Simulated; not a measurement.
Base system: RhSi (space group P2_13, No. 198; a = 4.673 Å; a cell from a computed database, its experimental status unchecked). Axes: x, y, z lie along the cube axes.

Level of theory: PBEsol (PAW, scalar-relativistic without spin-orbit coupling), earlier PAW set.

It is then changed as follows: the cell is stretched by 4.79 % along z with no lateral relaxation, atoms relaxed at fixed cell.

Q: Predict the new largest internal atomic displacement and energy relative to the base.

A: The largest internal atomic displacement is 0.052 Å; the energy grows by 27 meV/atom.

Without a gap, meshes like the base's 10×10×10 leave anisotropic stresses uncertain by several tenths of a GPa, and small strain energies with them. The cells carry an imposed strain or load. Stability against distortions was not tested. The final runs are not spin-polarised.
